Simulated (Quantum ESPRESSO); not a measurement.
# Quantum ESPRESSO run on Mg14SiBi (P-6m2, 16 atoms in the cell): self-consistent single point

Method: PBEsol, SSSP 1.1.2 efficiency (PBE) pseudopotentials (plane waves; Quantum ESPRESSO).

Input:

```fortran
&control
   calculation = 'scf'
   prefix = 'pwscf'
   outdir = './work'
   pseudo_dir = './'
   tprnfor = .true.
   tstress = .true.
/
&system
   ibrav = 4
   celldm(1) = 12.0431872583
   celldm(3) = 1.603444481100
   nat = 16
   ntyp = 3
   ecutwfc = 50
   ecutrho = 400
   occupations = 'smearing'
   smearing = 'cold'
   degauss = 0.0099958
   input_dft = 'pbesol'
/
&electrons
   conv_thr = 1e-10
   mixing_beta = 0.7
/
ATOMIC_SPECIES
Mg    24.3050  Mg.pbe-n-kjpaw_psl.0.3.0.UPF
Si    28.0850  Si.pbe-n-rrkjus_psl.1.0.0.UPF
Bi   208.9804  Bi_pbe_v1.uspp.F.UPF
ATOMIC_POSITIONS crystal
Mg    0.9968900000    0.4984450000    0.0000000000
Mg    0.5015550000    0.0031100000    0.0000000000
Mg    0.5015550000    0.4984450000    0.0000000000
Mg    0.9997000000    0.4998500000    0.5000000000
Mg    0.5001500000    0.0003000000    0.5000000000
Mg    0.5001500000    0.4998500000    0.5000000000
Mg    0.1688300000    0.8311700000    0.2407000000
Mg    0.6623400000    0.8311700000    0.7593000000
Mg    0.1688300000    0.3376600000    0.2407000000
Mg    0.1688300000    0.8311700000    0.7593000000
Mg    0.6623400000    0.8311700000    0.2407000000
Mg    0.1688300000    0.3376600000    0.7593000000
Mg    0.6666666667    0.3333333333    0.2525300000
Mg    0.6666666667    0.3333333333    0.7474700000
Si    0.0000000000    0.0000000000    0.0000000000
Bi    0.0000000000    0.0000000000    0.5000000000
K_POINTS automatic
7 7 4  0 0 0
```

Output, abridged:

```
     file Mg.pbe-n-kjpaw_psl.0.3.0.UPF: wavefunction(s)  3S renormalized
     G-vector sticks info
     --------------------
     sticks:   dense  smooth     PW     G-vecs:    dense   smooth      PW
     Sum        4021    1993    559               327867   115707   16791

     bravais-lattice index     =            4
     lattice parameter (alat)  =      12.0432  a.u.
     unit-cell volume          =    2425.5424 (a.u.)^3
     number of atoms/cell      =           16
     number of atomic types    =            3
     number of electrons       =        47.00
     number of Kohn-Sham states=           29
     kinetic-energy cutoff     =      50.0000  Ry
     charge density cutoff     =     400.0000  Ry
     scf convergence threshold =      1.0E-10
     mixing beta               =       0.7000
     number of iterations used =            8  plain     mixing
     Exchange-correlation= PBESOL
                           (   1   4  10   8   0   0   0)

     crystal axes: (cart. coord. in units of alat)
               a(1) = (   1.000000   0.000000   0.000000 )
               a(2) = (  -0.500000   0.866025   0.000000 )
               a(3) = (   0.000000   0.000000   1.603444 )

     reciprocal axes: (cart. coord. in units 2 pi/alat)
               b(1) = (  1.000000  0.577350 -0.000000 )
               b(2) = (  0.000000  1.154701  0.000000 )
               b(3) = (  0.000000 -0.000000  0.623657 )

     ./Mg.pbe-n-kjpaw_psl.0.3.0.UPF
     Pseudo is Projector augmented-wave + core cor, Zval =  2.0
     Shape of augmentation charge: PSQ
     Using radial grid of 1129 points,  4 beta functions with:
     Q(r) pseudized with 0 coefficients

     ./Si.pbe-n-rrkjus_psl.1.0.0.UPF
     Pseudo is Ultrasoft + core correction, Zval =  4.0
     Using radial grid of 1141 points,  6 beta functions with:
     Q(r) pseudized with 0 coefficients

     ./Bi_pbe_v1.uspp.F.UPF
     Pseudo is Ultrasoft + core correction, Zval = 15.0
   [... lines left out ...]
        10        Mg     tau(  10) = (  -0.2467550   0.7198143   1.2174954  )
        11        Mg     tau(  11) = (   0.2467550   0.7198143   0.3859491  )
        12        Mg     tau(  12) = (   0.0000000   0.2924221   1.2174954  )
        13        Mg     tau(  13) = (   0.5000000   0.2886751   0.4049178  )
        14        Mg     tau(  14) = (   0.5000000   0.2886751   1.1985266  )
        15        Si     tau(  15) = (   0.0000000   0.0000000   0.0000000  )
        16        Bi     tau(  16) = (   0.0000000   0.0000000   0.8017222  )

     number of k points=    24  Marzari-Vanderbilt smearing, width (Ry)=  0.0100
                       cart. coord. in units 2pi/alat
        k(    1) = (   0.0000000   0.0000000   0.0000000), wk =   0.0102041
        k(    2) = (   0.0000000   0.0000000   0.1559143), wk =   0.0204082
        k(    3) = (   0.0000000   0.0000000  -0.3118287), wk =   0.0102041
   [... 21 lines left out ...]

     Dense  grid:   327867 G-vectors     FFT dimensions: (  80,  80, 125)

     Smooth grid:   115707 G-vectors     FFT dimensions: (  60,  60,  90)

     Initial potential from superposition of free atoms

     starting charge      45.9865, renormalised to      47.0000

     negative rho (up, down):  4.348E-02 0.000E+00
     Self-consistent Calculation

     iteration #  1     ecut=    50.00 Ry     beta= 0.70
     Davidson diagonalization with overlap
     ethr =  1.00E-02,  avg # of iterations =  2.5

     negative rho (up, down):  4.464E-02 0.000E+00

     total energy              =    -653.37043909 Ry
     estimated scf accuracy    <       1.85672823 Ry

     iteration #  2     ecut=    50.00 Ry     beta= 0.70
     Davidson diagonalization with overlap
     ethr =  3.95E-03,  avg # of iterations =  8.6

     negative rho (up, down):  4.382E-02 0.000E+00

     total energy              =    -650.29959408 Ry
     estimated scf accuracy    <      47.01256973 Ry

     iteration #  3     ecut=    50.00 Ry     beta= 0.70
     Davidson diagonalization with overlap
     ethr =  3.95E-03,  avg # of iterations =  6.2

     negative rho (up, down):  4.427E-02 0.000E+00

     total energy              =    -654.63708588 Ry
     estimated scf accuracy    <       0.09583625 Ry

   [... 8 blocks of this kind left out ...]

     iteration # 12     ecut=    50.00 Ry     beta= 0.70
     Davidson diagonalization with overlap
     c_bands:  1 eigenvalues not converged
     ethr =  1.27E-11,  avg # of iterations = 15.9

     negative rho (up, down):  4.504E-02 0.000E+00

     total energy              =    -654.68216230 Ry
     estimated scf accuracy    <          5.1E-09 Ry

     iteration # 13     ecut=    50.00 Ry     beta= 0.70
     Davidson diagonalization with overlap
     ethr =  1.10E-11,  avg # of iterations =  2.0

     negative rho (up, down):  4.504E-02 0.000E+00
     End of self-consistent calculation

          k = 0.0000 0.0000 0.0000 ( 14557 PWs)   bands (ev):

   -17.9503 -17.9419 -17.9419 -17.9410 -17.9410  -6.5766  -3.3539  -1.2260
    -0.5460   1.0425   1.1681   1.1681   2.0065   2.0781   2.0781   2.4321
     2.4365   2.4365   2.6568   3.2641   3.5123   3.5123   3.5309   4.1236
     4.1236   4.1384   4.1714   4.1714   5.5155

          k = 0.0000 0.0000 0.1559 ( 14479 PWs)   bands (ev):

   -17.9503 -17.9419 -17.9419 -17.9410 -17.9410  -6.5758  -3.3784  -1.1018
    -0.5361   0.9591   1.2017   1.2017   1.4795   1.9817   1.9817   2.5134
     2.5200   2.5200   2.8873   3.1676   3.1676   3.1951   4.1207   4.4186
     4.4186   4.6227   4.6736   4.6736   4.7676

   [... 22 blocks of this kind left out ...]

     the Fermi energy is     4.7250 ev

!    total energy              =    -654.68216230 Ry
     estimated scf accuracy    <          7.7E-11 Ry
     smearing contrib. (-TS)   =       0.00011188 Ry
     internal energy E=F+TS    =    -654.68227418 Ry

     The total energy is F=E-TS. E is the sum of the following terms:
     one-electron contribution =     -99.94116545 Ry
     hartree contribution      =      69.00599825 Ry
     xc contribution           =     -92.41960630 Ry
     ewald contribution        =    -105.11253259 Ry
     one-center paw contrib.   =    -426.21496808 Ry

     convergence has been achieved in  13 iterations

     negative rho (up, down):  4.504E-02 0.000E+00

     Forces acting on atoms (cartesian axes, Ry/au):

     atom    1 type  1   force =    -0.00240363   -0.00138773    0.00000000
     atom    2 type  1   force =     0.00000000    0.00277547    0.00000000
     atom    3 type  1   force =     0.00240363   -0.00138773    0.00000000
     atom    4 type  1   force =     0.00116657    0.00067352   -0.00000000
     atom    5 type  1   force =     0.00000000   -0.00134704    0.00000000
     atom    6 type  1   force =    -0.00116657    0.00067352   -0.00000000
     atom    7 type  1   force =    -0.00513070    0.00296221   -0.00164213
     atom    8 type  1   force =     0.00513070    0.00296221    0.00164213
     atom    9 type  1   force =     0.00000000   -0.00592442   -0.00164213
     atom   10 type  1   force =    -0.00513070    0.00296221    0.00164213
     atom   11 type  1   force =     0.00513070    0.00296221   -0.00164213
     atom   12 type  1   force =     0.00000000   -0.00592442    0.00164213
     atom   13 type  1   force =     0.00000000    0.00000000   -0.00244365
     atom   14 type  1   force =    -0.00000000   -0.00000000    0.00244365
     atom   15 type  2   force =     0.00000000    0.00000000    0.00000000
     atom   16 type  3   force =     0.00000000    0.00000000    0.00000000

     Total force =     0.016348     Total SCF correction =     0.000006

     negative rho (up, down):  4.504E-02 0.000E+00
          total   stress  (Ry/bohr**3)                   (kbar)     P=       -7.41
  -0.00008592   0.00000000   0.00000000          -12.64        0.00        0.00
   0.00000000  -0.00008592  -0.00000000            0.00      -12.64       -0.00
   0.00000000  -0.00000000   0.00002070            0.00       -0.00        3.05

   JOB DONE.
```

The run converged in 13 iterations.

The starting cell comes from a database of computed structures (which also holds hypothetical and non-ambient phases and stackings), without a prior relaxation at this level. Spin-orbit coupling is off.

Cost on one core of a shared machine: roughly 10 min.
